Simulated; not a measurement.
Starting geometry of a relaxation of a model of amorphous Sn18Se36, as a machine-learned potential (CHGNet) left it. It is a model cell: composition and starting density were chosen by hand, and all elements were melted together.

```xyz
54
Lattice="11.8155 0.0000 0.0000 0.0000 11.8155 0.0000 0.0000 0.0000 11.8155" Properties=species:S:1:pos:R:3 pbc="T T T"
Sn     1.2277     3.3005     2.1974
Sn     1.3153    11.2117     2.1582
Sn     5.9617    11.0081     0.9750
Sn     5.9717     7.0112    10.5017
Sn     7.5634    11.7997     5.2109
Sn    11.1921    10.9584     8.1316
Sn     3.5740     3.2057    10.2170
Sn     8.4816     7.6857     5.2992
Sn     9.9403     6.2734    11.4290
Sn     0.8021     7.0159     5.8346
Sn     0.3122     2.9354     6.1773
Sn     3.2520     9.8848     4.6993
Sn     7.5022     3.3661     0.5605
Sn     4.0313    11.1358     9.0601
Sn     9.4045     9.5503     1.5284
Sn     6.7974     3.5959     4.9508
Sn     8.0163     1.6672     9.0213
Sn     1.9202     6.4182     0.7460
Se     2.2882     1.5276     8.0228
Se     3.1241     5.3680     8.6496
Se     2.8752     8.3419     6.7732
Se     2.8710     2.4908     5.9281
Se     7.3922     8.1323     7.7089
Se     7.6523     6.1120     0.8955
Se     2.6501     8.8999     2.3098
Se     6.2699     1.8091     6.8891
Se     1.0731     8.4737    10.1186
Se     7.8847     9.7674    11.2794
Se     5.7948     6.4030     5.2223
Se     5.4392     4.8884     8.6393
Se     4.9386     4.8857     3.6189
Se     0.2957     4.3501    11.7858
Se     5.0723    11.5080     3.8314
Se     1.1906    11.4741     4.7665
Se     0.0254     5.1539     7.5107
Se     6.2886    10.2046     7.3705
Se     7.4983     9.1260     3.3025
Se    10.6054     0.0103     1.6654
Se     4.4678     9.4159    11.0964
Se    11.0920     2.7369     3.7612
Se     4.2365     5.2088     0.2128
Se    10.1086     0.5815    10.1334
Se     1.4731    10.8303    10.3595
Se     8.6181     4.8958     6.4021
Se     7.6646     1.9199     3.1566
Se     2.8676     1.4056     1.4931
Se    10.5445     8.1669     9.6174
Se    11.1045     7.5968     1.6316
Se    10.0684     1.3668     6.8856
Se     8.5900     4.1031     9.9354
Se     9.2023     5.4126     4.1193
Se     1.7013     5.6312     3.3824
Se    10.8194     8.8985     5.6822
Se     5.9704     1.3564    10.6852
```

Calculation: PBE, scalar-relativistic without spin-orbit coupling, PAW (unnamed code default set, large-core Se) (plane waves to 420 eV). Sampling: one k-point at (1/4, 1/4, 1/4); Fermi-Dirac width 0.05 eV; no spin polarisation. The cell is held.

Neighbours within Sn-Sn 3.34 Å, Sn-Se 3.08 Å, Se-Se 2.76 Å count as bonded.

**Question.** What does the relaxation do?

**Answer.** The energy falls by 100 meV/atom in 34 steps, and the largest force component goes from 0.93 to 0.027 eV/Å. The run converged. Stress components of up to 1.0 GPa stay. Mean coordination at one set of cut-offs (metal atoms count anions alone where O, N, F or Cl are present): Sn 4.39 to 3.83, Se 2.58 to 2.36.

**Question.** How do the atoms move (Å, apart from the cell's own change and a common shift)?

**Answer.** 
```json
[
 {"atom": "Se23", "dx": "0.59", "dy": "-0.81", "dz": "0.86"},
 {"atom": "Sn14", "dx": "0.62", "dy": "-0.86", "dz": "-0.77"},
 {"atom": "Se22", "dx": "-0.97", "dy": "-0.73", "dz": "0.32"},
 {"atom": "Se36", "dx": "0.95", "dy": "-0.74", "dz": "0.23"},
 {"atom": "Se31", "dx": "0.63", "dy": "0.72", "dz": "0.35"},
 {"atom": "Se29", "dx": "0.24", "dy": "0.87", "dz": "0.33"},
 {"atom": "Sn11", "dx": "-0.86", "dy": "0.30", "dz": "-0.14"},
 {"atom": "Se19", "dx": "-0.42", "dy": "-0.67", "dz": "0.43"},
 {"atom": "Se42", "dx": "0.09", "dy": "0.74", "dz": "0.44"},
 {"atom": "Se33", "dx": "-0.39", "dy": "0.56", "dz": "0.39"},
 {"atom": "Se39", "dx": "0.17", "dy": "-0.60", "dz": "-0.48"},
 {"atom": "Sn3", "dx": "0.24", "dy": "-0.25", "dz": "-0.70"},
 {"atom": "Sn6", "dx": "-0.02", "dy": "0.41", "dz": "0.65"},
 {"atom": "Se52", "dx": "0.48", "dy": "-0.58", "dz": "0.04"},
 {"atom": "Sn2", "dx": "0.05", "dy": "-0.16", "dz": "-0.73"},
 {"atom": "Se38", "dx": "0.23", "dy": "-0.28", "dz": "0.66"},
 {"atom": "Se51", "dx": "0.49", "dy": "0.53", "dz": "-0.12"},
 {"atom": "Se28", "dx": "0.58", "dy": "0.03", "dz": "-0.30"},
 {"atom": "Se20", "dx": "-0.52", "dy": "0.03", "dz": "-0.37"},
 {"atom": "Sn10", "dx": "-0.40", "dy": "0.04", "dz": "-0.44"},
 {"atom": "Se34", "dx": "-0.37", "dy": "0.40", "dz": "0.20"},
 {"atom": "Sn12", "dx": "-0.28", "dy": "0.45", "dz": "0.21"},
 {"atom": "Se53", "dx": "-0.28", "dy": "0.22", "dz": "0.43"},
 {"atom": "Se30", "dx": "-0.36", "dy": "0.29", "dz": "-0.28"},
 {"atom": "Se37", "dx": "0.01", "dy": "0.47", "dz": "-0.25"},
 {"atom": "Se40", "dx": "-0.44", "dy": "-0.03", "dz": "-0.28"},
 {"atom": "Se47", "dx": "0.27", "dy": "-0.43", "dz": "-0.10"},
 {"atom": "Se43", "dx": "0.05", "dy": "-0.39", "dz": "0.34"},
 {"atom": "Sn8", "dx": "-0.01", "dy": "0.42", "dz": "-0.30"},
 {"atom": "Se41", "dx": "0.39", "dy": "-0.33", "dz": "0.06"},
 {"atom": "Sn5", "dx": "-0.47", "dy": "-0.03", "dz": "0.16"},
 {"atom": "Se27", "dx": "0.28", "dy": "-0.38", "dz": "-0.02"},
 {"atom": "Se50", "dx": "-0.33", "dy": "0.32", "dz": "-0.04"},
 {"atom": "Se44", "dx": "0.23", "dy": "-0.08", "dz": "-0.37"},
 {"atom": "Sn4", "dx": "0.15", "dy": "-0.40", "dz": "-0.11"},
 {"atom": "Sn13", "dx": "-0.42", "dy": "0.06", "dz": "-0.09"},
 {"atom": "Sn17", "dx": "0.27", "dy": "0.29", "dz": "-0.06"},
 {"atom": "Sn18", "dx": "0.32", "dy": "-0.01", "dz": "0.24"},
 {"atom": "Se26", "dx": "-0.15", "dy": "0.28", "dz": "0.19"},
 {"atom": "Sn7", "dx": "0.02", "dy": "0.15", "dz": "-0.33"},
 {"atom": "Se25", "dx": "-0.02", "dy": "0.22", "dz": "0.28"},
 {"atom": "Se54", "dx": "0.15", "dy": "-0.17", "dz": "-0.27"},
 {"atom": "Se49", "dx": "-0.27", "dy": "-0.20", "dz": "-0.09"},
 {"atom": "Se45", "dx": "-0.28", "dy": "-0.16", "dz": "0.10"},
 {"atom": "Se46", "dx": "-0.24", "dy": "0.09", "dz": "-0.21"},
 {"atom": "Sn1", "dx": "-0.30", "dy": "-0.02", "dz": "-0.06"},
 {"atom": "Se21", "dx": "0.10", "dy": "0.25", "dz": "-0.02"},
 {"atom": "Se24", "dx": "0.05", "dy": "0.23", "dz": "-0.07"},
 {"atom": "Se35", "dx": "-0.17", "dy": "0.17", "dz": "0.06"},
 {"atom": "Se48", "dx": "0.00", "dy": "-0.11", "dz": "0.19"},
 {"atom": "Sn9", "dx": "0.15", "dy": "-0.13", "dz": "0.09"},
 {"atom": "Se32", "dx": "0.09", "dy": "0.06", "dz": "-0.18"},
 {"atom": "Sn15", "dx": "0.12", "dy": "-0.02", "dz": "-0.09"},
 {"atom": "Sn16", "dx": "0.00", "dy": "-0.05", "dz": "0.06"}
]
```
